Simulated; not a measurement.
We consider antifluorite Li2Se, described by Hartree–Fock (plane waves, PAW).

Settings: plane-wave cutoff 460 eV, 8×8×8 k mesh, Fermi–Dirac smearing 0.01 eV, scalar-relativistic PAW data made under PBE.

The cell has the measured lattice: a = b = c = 6.0019 Å, α = β = γ = 90.00°.

### Question
Estimate the band gap and smallest direct gap on the k points sampled that the calculation returns.

### Answer

- band gap = 9.54 eV (on the SCF k mesh) (indirect)
- smallest direct gap on the k points sampled = 10.51 eV

Note: cell and atoms aren't relaxed at this level (pressure 2.2 GPa).

Spin–orbit coupling is not included.
